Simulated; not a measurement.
Functionals compared on the (100) surface of ScAl3 in its 1x1 cell (cut with top plane 2 Al, bottom plane 2 Al), outermost plane spacing 2.05 Å in the ideal cut (one of several cuts of this face), with 2 Al a cell over the bulk's ratio, in the program (plane waves, PAW). The structure was relaxed with PBE; the other rows are single points on it. Cutoff 420 eV (500 eV for r2SCAN).

Model: 14-atom slab, Al11Sc3, 12.3 Å thick at the start, 9x9x1 mesh, Fermi-Dirac 0.1 eV, dipole correction, all atoms relaxed; held to the start's symmetry, so lower structures may exist; no spin, no spin-orbit, no U. These notes are the PBE run's.

```csv
functional,work function of the top face (eV),rough cost of the single point
PBE,4.32,–
LDA,4.48,very roughly 23 core-seconds
PBEsol,4.37,about 24 core-seconds (a rough figure)
RPBE,4.25,very roughly 25 core-seconds
r2SCAN,…,about 40 core-seconds (a rough figure)
```

**Question.** Fill in the missing entries.

**Answer.** 
- r2SCAN, work function of the top face (eV): 4.39

The program is an electronic-structure code.
